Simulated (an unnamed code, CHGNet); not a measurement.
**Fluorite SrF2: equilibrium lattice constant a by level of theory**

No measured value is used here.

```tsv
level (code)	value (Å)
CHGNet-r²SCAN	5.794
PBE (unnamed code)	5.857
rVV10 (unnamed code)	…
HSE06 (unnamed code)	5.811
Hartree–Fock (unnamed code)	5.878
```

Problem. Fill in the missing entries.

Solution. 
- rVV10 (unnamed code), value (Å): 5.820

Cutoffs and k meshes differ between the levels. The unnamed code's density-functional and Hartree–Fock values are scalar-relativistic unless marked +SOC, with PAW data made under PBE.

Machine-learned potentials (CHGNet-r²SCAN) are trained on DFT data: a solid inside that data is no test of them.
